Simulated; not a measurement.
AlAs in the zinc blende type, held in plane at the (001) lattices named and relaxed along the normal at PBE; tensile side. Left out are strains over 5 %, unequal in-plane strains and gaps under 0.1 eV.

Level of theory: PBE (plane waves to 420 eV, PAW). Spin–orbit coupling is left out; PBE gaps are too small against experiment.

| in-plane lattice of | in-plane strain (%) | PBE gap (eV) |
|---|---|---|
| GaAs | 0.3300 | 1.47 |
| Ge | 0.6600 | 1.43 |
| AlAs +1 % | 1.010 | 1.40 |
| AlAs +2 % | 2.010 | 1.30 |
| AlAs +3 % | 3.010 | withheld |
| InP | 4.050 | 1.12 |

Task: Fit y = a + b x to the rows shown by least squares, with x the second column and y the third, and predict the withheld row.

Result: The fit gives a = 1.494 and b = -0.0933, with a root-mean-square miss of 0.005 on the rows shown. At x = 3.010 it predicts 1.21; the run gives 1.21, a miss of 0.00.
